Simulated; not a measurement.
We look at the formation energy of LaFeGeH (P4/nmm) from the elements. Reaction: La (P6₃/mmc) + Ge (diamond) + Fe (bcc) + 1/2 H2 (gas) → LaFeGeH (P4/nmm). A negative value means that the right-hand side lies lower. The value is per atom of the solid.

LaFeGeH (P4/nmm), 8 atoms in the cell; this is a structure built by hand that this text hasn't matched to a measured one; spin state with PBE: parallel moments, net moment 3.8 μB a cell, k-point mesh 8×8×4 on the run's own vectors.
```
FeLaGeH
1.0
    3.98536     0.00000     0.00000
    0.00000     3.98536     0.00000
    0.00000     0.00000     8.42409
La Fe Ge H
2 2 2 2
Direct
  0.50000   0.00000   0.66731
  0.00000   0.50000   0.33269
  0.00000   0.00000   0.00000
  0.50000   0.50000   0.00000
  0.50000   0.00000   0.16802
  0.00000   0.50000   0.83198
  0.00000   0.00000   0.50000
  0.50000   0.50000   0.50000
```

La (P6₃/mmc), 4 atoms in the cell, k-point mesh 18×18×6 on the run's own vectors. Conventional cell: a = b = 3.769 Å, c = 12.113 Å, α = β = 90.00°, γ = 120.00°.

Ge (diamond, Fd-3m), 2 atoms in the cell, k-point mesh 10×10×10 on the run's own vectors. Conventional cell: a = b = c = 5.760 Å, α = β = γ = 90.00°.

Fe (bcc, Im-3m), 1 atom in the cell; spin state with PBE: net moment 2.2 μB a cell, k-point mesh 30×30×30 on the run's own vectors. Conventional cell: a = b = c = 2.832 Å, α = β = γ = 90.00°.

An isolated H2 molecule (singlet) in a box of 11 × 11 × 13 Å.

Computed with an electronic-structure code (plane waves, PAW), the program's default PAW set, cutoff 500 eV. The structures are at rest with PBE; other levels are single points on them. Neutral cells; Fermi-Dirac smearing of at most 0.10 eV in the solids, energies taken to zero width. The lattices are those relaxed with PBE, so at other levels the solids can be strained. A dispersion term (D3(BJ), or D4 for r2SCAN) was computed beside these levels and is taken off wherever the name lacks it. Nuclei at rest; no vibrational terms. No structure search was made; lower ones may exist. The runs are scalar-relativistic, without spin-orbit coupling. Spin states are those reached from the starting moments, not proven ground states. The state moves with the level: LaFeGeH (P4/nmm) has a net moment of 5.0 μB with r2SCAN and 3.8 μB with PBE; Fe (bcc) has a net moment of 2.6 μB with r2SCAN and 2.2 μB with PBE. Where moments are parallel, another order may lie lower.

What is the computed value (r2SCAN)?

-0.59 eV/atom, for La (P6₃/mmc) + Ge (diamond) + Fe (bcc) + 1/2 H2 (gas) → LaFeGeH (P4/nmm).

The program is an electronic-structure code.
